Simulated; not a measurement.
Start from SiS2 (space group I-42d, No. 122; a = 5.652 Å, c = 8.719 Å). Axes: x, y, z lie along a, b, c of the conventional cell.

(Cell as relaxed with PBE.)

Levels (PAW, earlier PAW set): PBE (420 eV, no spin-orbit coupling); r2SCAN (500 eV, no SOC).

Each level relaxes its own structure.

| base | PBE | r2SCAN |
|---|---|---|
| volume per atom | 23.21 Å³ | 22.37 Å³ |
| lattice parameter a | 565.2 pm | 555.6 pm |
| band gap | 3.27 eV | 3.54 eV |

It is then changed as follows: biaxial strain −1.06 %, plane normal [001], relaxed out of plane (Cartesian); in-plane vectors clamped, the third vector and the atoms free.

| quantity | PBE | r2SCAN |
|---|---|---|
| shift of the gap caused by the change | -0.05 eV | … |
| gap character | indirect, S → M–S (67 % along) | … |
| band gap | 3.22 eV | … |
| pressure (mean of the normal stresses, compression positive) | 0.18 GPa | … |

Problem. Given the PBE results, estimate those of r2SCAN.

Solution. 
- shift of the gap caused by the change, r2SCAN: -0.07 eV
- gap character, r2SCAN: indirect, S₀ → Γ
- band gap, r2SCAN: 3.47 eV
- pressure (mean of the normal stresses, compression positive), r2SCAN: 0.18 GPa

PBE's shift of the gap caused by the change lies 0.02 eV above r2SCAN's; they disagree on the gap character; PBE's band gap lies 0.25 eV below r2SCAN's; the two agree on the pressure. Neither level is exact; r2SCAN is the comparison here, not a measurement.

No phonon test of stability was made.
